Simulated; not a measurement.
## Response to strain in Mg2Ge

The parent structure is Mg$_{2}$Ge in the anti-fluorite structure (space group Fm-3m, No. 225; a = 6.286 Å). Axes: x, y, z lie along the cube axes.

Strains are applied to the cell and any free atomic positions relax; under biaxial strain the out-of-plane vector relaxes too.

The values are results of Kohn–Sham DFT with the LDA functional, run with PAW and 420 eV plane waves, no SOC, not measurements.

Notes on the quantities. energy relative to the base: free energy F; pressure: mean of the normal stresses, compression positive.

```json
[
 {"variant": "base", "energy relative to the base": "0 meV/atom", "pressure": "0.0 GPa", "band gap": "0.10 eV"},
 {"variant": "biaxial strain −2.08 %, plane normal [111], relaxed out of plane", "energy relative to the base": "+7.8 meV/atom", "pressure": "2.0 GPa", "band gap": "zero"},
 {"variant": "biaxial strain −1.25 %, plane normal [111], relaxed out of plane", "energy relative to the base": "+2.8 meV/atom", "pressure": "1.2 GPa", "band gap": "zero"},
 {"variant": "biaxial strain −0.83 %, plane normal [111], relaxed out of plane", "energy relative to the base": "+1.2 meV/atom", "pressure": "0.76 GPa", "band gap": "0.06 eV"},
 {"variant": "biaxial strain −0.42 %, plane normal [111], relaxed out of plane", "energy relative to the base": "+0.3 meV/atom", "pressure": "0.37 GPa", "band gap": "0.08 eV"},
 {"variant": "biaxial strain +0.42 %, plane normal [111], relaxed out of plane", "energy relative to the base": "+0.3 meV/atom", "pressure": "-0.36 GPa", "band gap": "0.08 eV"},
 {"variant": "biaxial strain +0.83 %, plane normal [111], relaxed out of plane", "energy relative to the base": "+1.2 meV/atom", "pressure": "-0.71 GPa", "band gap": "0.06 eV"},
 {"variant": "biaxial strain +1.25 %, plane normal [111], relaxed out of plane", "energy relative to the base": "(withheld)", "pressure": "-1.0 GPa", "band gap": "zero"},
 {"variant": "biaxial strain +1.67 %, plane normal [111], relaxed out of plane", "energy relative to the base": "+4.6 meV/atom", "pressure": "-1.4 GPa", "band gap": "zero"},
 {"variant": "biaxial strain +2.50 %, plane normal [111], relaxed out of plane", "energy relative to the base": "(withheld)", "pressure": "-2.0 GPa", "band gap": "zero"}
]
```

Task: Fill in the withheld entries from the trend.

Result: 
- biaxial strain +1.25 %, plane normal [111], relaxed out of plane, energy relative to the base: +2.6 meV/atom
- biaxial strain +2.50 %, plane normal [111], relaxed out of plane, energy relative to the base: +10 meV/atom

Whether these cells are dynamically stable was not tested. The final runs are not spin-polarised. Gaps under 0.05 eV, about the width of the smearing, are given as zero. The zero or small gap of Mg2Ge can change with the level of theory.
